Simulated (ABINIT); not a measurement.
```yaml
crystal:
  lattice:
    - [0.00000, 2.79837, 2.79837]
    - [2.79837, 0.00000, 2.79837]
    - [2.79837, 2.79837, 0.00000]
  atoms:
    - { symbol: Ca, position: [0.00000, 0.00000, 0.00000] }
```

Method: PBEsol, norm-conserving pseudopotentials (PseudoDojo nc-sr-04 PBEsol standard) (plane waves; ABINIT).

The set-up and first iterations of an ABINIT log for Ca (Fm-3m, 1 atom in the cell):

```
 Symmetries : space group Fm -3 m (#225); Bravais cF (face-center cubic)

 -outvars: echo values of preprocessed input variables --------
            acell      7.4785775771E+00  7.4785775771E+00  7.4785775771E+00 Bohr
             ecut      3.40000000E+01 Hartree
           enunit           2
              ixc     -116133
         kptrlatt       12    0    0      0   12    0      0    0   12
          kptrlen      8.97429309E+01
            natom           1
            nband          10
            ngfft          40      40      40
             nkpt          72
            nstep          60
             nsym          48
           ntypat           1
           occopt           3
            rprim     -0.0000000000E+00  7.0710678120E-01  7.0710678120E-01
                       7.0710678120E-01 -0.0000000000E+00  7.0710678120E-01
                       7.0710678120E-01  7.0710678120E-01 -0.0000000000E+00
          spgroup         225
           toldfe      1.00000000E-09 Hartree
           tsmear      3.67493254E-02 Hartree
            typat      1
            znucl       20.00000

== DATASET  1 ==================================================================

 Real(R)+Recip(G) space primitive vectors, cartesian coordinates (Bohr,Bohr^-1):
 R(1)=  0.0000000  5.2881529  5.2881529  G(1)= -0.0945510  0.0945510  0.0945510
 R(2)=  5.2881529  0.0000000  5.2881529  G(2)=  0.0945510 -0.0945510  0.0945510
 R(3)=  5.2881529  5.2881529  0.0000000  G(3)=  0.0945510  0.0945510 -0.0945510
 Unit cell volume ucvol=  2.9576175E+02 bohr^3
 Angles (23,13,12)=  6.00000000E+01  6.00000000E+01  6.00000000E+01 degrees

 getcut: wavevector=  0.0000  0.0000  0.0000  ngfft=  40  40  40
         ecut(hartree)=     34.000   => boxcut(ratio)=   2.03768

12 -116133 2 -1 1746                          pspcod,pspxc,lmax,lloc,mmax
     nproj     2     2     2

   1.24604526E+02                                ecore*ucvol(ha*bohr**3)

 newkpt: prtvol=0 or 1, do not print more k-points.
_setup2: Arith. and geom. avg. npw (full set) are    2800.622    2800.607
--- !BeginCycle
solver: {iscf: 7, nstep: 60, nline: 4, wfoptalg: 0, }
tolerances: {toldfe: 1.00E-09, }
...

     iter   Etot(hartree)      deltaE(h)  residm     vres2
 ETOT  1  -38.692720997026    -3.869E+01 1.118E-01 1.399E+01
 ETOT  2  -38.708388201710    -1.567E-02 1.368E-01 4.447E-01
 ETOT  3  -38.708525796233    -1.376E-04 1.391E-02 1.426E-01
 ETOT  4  -38.708572288134    -4.649E-05 5.469E-03 1.141E-03
 ETOT  5  -38.708587901950    -1.561E-05 4.625E-03 2.277E-04
```

How does the run end?

The run ended unconverged after 60 iterations. It gives no final result for the task that was set. The log goes on:

```
   [... 51 lines left out ...]
 ETOT 57  -38.708613708020    -2.546E-09 6.965E-06 1.785E-09
 ETOT 58  -38.708613710478    -2.457E-09 3.441E-06 1.440E-09
 ETOT 59  -38.708613712854    -2.376E-09 7.008E-06 4.548E-09
 ETOT 60  -38.708613715166    -2.312E-09 3.447E-06 4.398E-09

 Cartesian components of stress tensor (hartree/bohr^3)
  sigma(1 1)= -1.95862991E-05  sigma(3 2)=  0.00000000E+00
  sigma(2 2)= -1.95862991E-05  sigma(3 1)=  0.00000000E+00
  sigma(3 3)= -1.95862991E-05  sigma(2 1)=  0.00000000E+00
 scprqt:  WARNING -
  nstep=   60 was not enough SCF cycles to converge;
  maximum energy difference=  2.312E-09 exceeds toldfe=  1.000E-09

 ----iterations are completed or convergence reached----

 reduced coordinates (array xred) for    1 atoms
       0.000000000000      0.000000000000      0.000000000000
 cartesian forces (eV/Angstrom) at end:
    1     -0.00000000000000    -0.00000000000000    -0.00000000000000
 frms,max,avg= 0.0000000E+00 0.0000000E+00   0.000E+00  0.000E+00  0.000E+00 e/A
 length scales=  7.478577577150  7.478577577150  7.478577577150 bohr
              =  3.957492806500  3.957492806500  3.957492806500 angstroms
 Fermi (or HOMO) energy (hartree) =   0.11190   Average Vxc (hartree)=  -0.28143
 Eigenvalues (hartree) for nkpt=  72  k points:
 prteigrs : prtvol=0 or 1, do not print more k-points.

 Fermi (or HOMO) energy (eV) =   3.04486   Average Vxc (eV)=  -7.65815
 Eigenvalues (   eV  ) for nkpt=  72  k points:
   [... lines left out ...]
internal            : -3.85902549206389E+01
'-kT*entropy'       : -1.18358794527459E-01
total_energy        : -3.87086137151663E+01
total_energy_eV     : -1.05331494649185E+03
band_energy         : -6.69701621352988E+00
...

-Cartesian components of stress tensor (GPa)         [Pressure=  5.7625E-01 GPa]
- sigma(1 1)= -5.76248719E-01  sigma(3 2)=  0.00000000E+00
- sigma(2 2)= -5.76248719E-01  sigma(3 1)=  0.00000000E+00
- sigma(3 3)= -5.76248719E-01  sigma(2 1)=  0.00000000E+00

 Calculation completed.
```

The starting cell has typed, rounded lattice constants, without a prior relaxation at this level. Its lattice was rescaled by up to half a per cent.

The run was DFT, PBEsol, plane waves, norm-conserving pseudopotentials (PseudoDojo nc-sr-04 PBEsol standard). Main settings of its input:

```
setting                                   value
----------  -----------------------------------
pseudos                                [Ca.upf]
ecut                                      34 Ha
occopt                                        3
tsmear                                     1 eV
ngkpt                                  12 12 12
nshiftk                                       1
shiftk                                    0 0 0
potentials  PseudoDojo nc-sr-04 PBEsol standard
nband                                        10
kptopt                                        1
nstep                                        60
toldfe                                 1e-09 Ha
```
